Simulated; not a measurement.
Consider HfSiO$_{4}$ (space group I4_1/amd, No. 141; a = 6.582 Å, c = 5.971 Å).

Structures relaxed with r2SCAN/PAW, no spin-orbit coupling.

Base:

Simulated powder pattern, Cu Kα1, λ = 1.54056 Å (kinematic, ideal powder, no thermal factors, no anomalous dispersion; the 8 strongest lines at most, above 2 %, up to 2θ = 90°):

```json
[
 {"2θ (°)": "20.06", "I/Imax (%)": "89", "hkl": "(101)"},
 {"2θ (°)": "27.07", "I/Imax (%)": "100", "hkl": "(200)"},
 {"2θ (°)": "33.93", "I/Imax (%)": "34", "hkl": "(211)"},
 {"2θ (°)": "35.70", "I/Imax (%)": "74", "hkl": "(112)"},
 {"2θ (°)": "38.66", "I/Imax (%)": "22", "hkl": "(220)"},
 {"2θ (°)": "43.93", "I/Imax (%)": "24", "hkl": "(301)"},
 {"2θ (°)": "52.36", "I/Imax (%)": "22", "hkl": "(321)"},
 {"2θ (°)": "53.63", "I/Imax (%)": "61", "hkl": "(312)"}
]
```

It is then changed as follows: every Hf is replaced by W, then cell and atoms are relaxed.

### Question
How do the reflections move or split?

### Answer

Simulated powder pattern, Cu Kα1, λ = 1.54056 Å (kinematic, ideal powder, no thermal factors, no anomalous dispersion; the 8 strongest lines at most, above 2 %, up to 2θ = 90°):

```
2θ (°)  I/Imax (%)    hkl
------  ----------  -----
20.18           97  (101)
27.58          100  (200)
34.41           36  (211)
35.78           77  (112)
39.40           22  (220)
44.65           24  (301)
53.29           22  (321)
54.27           62  (312)
```

The indices refer to each structure's own conventional cell; one index is shown for lines that coincide.

The magnetic state is the one reached from the starting moments; the real material's order can differ, and small cells can't hold many antiferromagnetic ones. No phonon test of stability was made. As relaxed here, WSiO4 is a hypothetical phase, not in the database extracts checked. No Hubbard U is applied, and correlation can decide whether such a compound is a metal.
